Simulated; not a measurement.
# SiO2: pressure 75 GPa

Start from SiO$_{2}$ (alpha-quartz, space group P3_121, No. 152; a = 4.948 Å, c = 5.441 Å).

Now apply this change: a hydrostatic pressure of 75 GPa.

Method: PBEsol, PAW, 420 eV (spin-orbit coupling left out), earlier PAW set. Γ-centred 8×8×6 mesh, Fermi–Dirac width 0.05 eV.

The volume per atom drops by 5.61 Å³ to 7.21 Å³ and the density increases by 2.02 g/cm³ (2.59 g/cm³ → 4.61 g/cm³). The lattice parameter a decreases by 0.9987 Å to 3.950 Å and the c/a ratio grows by 0.1169 (1.100 → 1.216). The shortest interatomic distance shrinks by 0.039 Å, from 1.620 Å to 1.581 Å and the enthalpy H = E + PV relative to the base's energy is +4.14 eV/atom. The band gap increases by 0.914 eV (5.72 eV → 6.64 eV) (an upper bound: an edge found on the path is not a true extremum; the changed cell).

Final structure:

```
CELL_PARAMETERS angstrom
      3.94977     0.00000     0.00000
     -1.97488     3.42060     0.00000
      0.00000     0.00000     4.80488
ATOMIC_POSITIONS crystal
  Si 0.40185 0.00000 0.83333
  Si 0.00000 0.40185 0.16667
  Si 0.59815 0.59815 0.50000
  O  0.32633 0.34506 0.75403
  O  0.65494 0.98127 0.08737
  O  0.01873 0.67367 0.42070
  O  0.98127 0.65494 0.91263
  O  0.34506 0.32633 0.24597
  O  0.67367 0.01873 0.57930
```

Load acts through the strain it causes; cell and atoms are relaxed under it. Whether these cells are dynamically stable was not tested. No other phases were tried under pressure. This is quartz compressed far beyond its stability range, with silicon still four-coordinated; the stable forms of silica at such pressures have six-coordinated silicon.
